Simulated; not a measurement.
Take Sn (space group I4_1/amd, No. 141; a = 5.9495 Å, c = 3.2137 Å; relaxed with 0.1 eV smearing) as the base. Axes: x, y, z lie along a, b, c of the conventional cell.

Computed with Kohn–Sham DFT with the PBE functional, run with PAW and 420 eV plane waves, no SOC.

Strains are applied to the cell and any free atomic positions relax; under biaxial strain the out-of-plane vector relaxes too.

One change was made to it. Results:

The pressure (mean of the normal stresses, compression positive) goes from zero to 1.4 GPa; the energy grows by 6.3 meV/atom.

Task: Name the change that was made.
(A) strain tensor (xx, yy, zz, yz, xz, xy) = (+1.92, +1.02, −0.17, −1.00, +0.56, −1.12) %
(B) biaxial strain +2.84 %, plane normal [001], relaxed out of plane
(C) strain tensor (xx, yy, zz, yz, xz, xy) = (−0.28, −1.48, −0.97, −1.07, −0.58, +1.55) %
(D) biaxial strain +0.24 %, plane normal [001], relaxed out of plane

Result: C, strain tensor (xx, yy, zz, yz, xz, xy) = (−0.28, −1.48, −0.97, −1.07, −0.58, +1.55) %. For comparison, the pressure in the other runs: strain tensor (xx, yy, zz, yz, xz, xy) = (+1.92, +1.02, −0.17, −1.00, +0.56, −1.12) % gives -1.2 GPa; biaxial strain +2.84 %, plane normal [001], relaxed out of plane gives -1.6 GPa; biaxial strain +0.24 %, plane normal [001], relaxed out of plane gives 0.0 GPa.

A biaxial case was relaxed in a doubled cell and then solved in the primitive one. Stability against distortions was not tested.
